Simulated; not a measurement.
Take InP in the wurtzite structure (space group P6_3mc, No. 186; a = 4.2070 Å, c = 6.9033 Å; a model cell, its experimental status unchecked) as the base.

(Cell as relaxed with PBE.)

Levels (PAW, earlier PAW set): PBE (420 eV, no spin-orbit coupling); r2SCAN (500 eV, no spin-orbit coupling).

Each level relaxes its own structure.

```csv
quantity,PBE,r2SCAN
volume per atom,26.45 Å³,25.77 Å³
lattice parameter a,4.207 Å,4.169 Å
lattice parameter c,6.903 Å,6.846 Å
band gap,0.50 eV,1.09 eV
gap character,direct at Γ,direct at Γ
electron mass,"0.042 mₑ along c, 0.045 mₑ across","0.071 mₑ along c, 0.084 mₑ across"
```

PBE's volume per atom lies 0.68 Å³ above r2SCAN's (2.7 %); PBE's lattice parameter a lies 0.0375 Å above r2SCAN's (0.9 %); PBE's lattice parameter c lies 0.057 Å above r2SCAN's (0.8 %); PBE's band gap lies 0.59 eV below r2SCAN's; the two agree on the gap character. Neither level is exact; r2SCAN is the comparison here, not a measurement.

Masses are band curvatures over ±0.01 Å⁻¹ around the edge. Stability against distortions was not tested. This is not the structure that InP has at room temperature and ambient pressure.
